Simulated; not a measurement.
**Response to strain in CoPdO2**

Base system: CoPdO2 (space group R-3m, No. 166; a = 2.8623 Å, c = 17.8530 Å (hexagonal axes); not spin-polarised; relaxed with 0.1 eV smearing). Axes: x lies along a and z along c of the hexagonal cell.

Strains are applied to the cell and any free atomic positions relax.

Calculations: PBE, no spin-orbit coupling.

Candidates:
(a) strain tensor (xx, yy, zz, yz, xz, xy) = (+0.55, +1.88, −0.74, +0.44, +0.94, +0.55) %
(b) strain tensor (xx, yy, zz, yz, xz, xy) = (−1.32, +1.42, −1.03, +0.03, −0.46, −0.25) %
(c) isotropic strain +1.13 %

Notes on the quantities. energy relative to the base: free energy F.

Order them by energy relative to the base, highest first.

(c) isotropic strain +1.13 % (+7.4 meV/atom), (a) strain tensor (xx, yy, zz, yz, xz, xy) = (+0.55, +1.88, −0.74, +0.44, +0.94, +0.55) % (+4.9 meV/atom), (b) strain tensor (xx, yy, zz, yz, xz, xy) = (−1.32, +1.42, −1.03, +0.03, −0.46, −0.25) % (+4.3 meV/atom)

Whether these cells are dynamically stable was not tested. Seeded moments were not kept for the base. No Hubbard U is applied and the magnetic state is the run's own (CoPdO2 not spin-polarised; CoPdO2 non-magnetic); other magnetic orders, which need larger cells, were not tried and can change the gap. The final runs are not spin-polarised. An odd electron count without spin: CoPdO2.
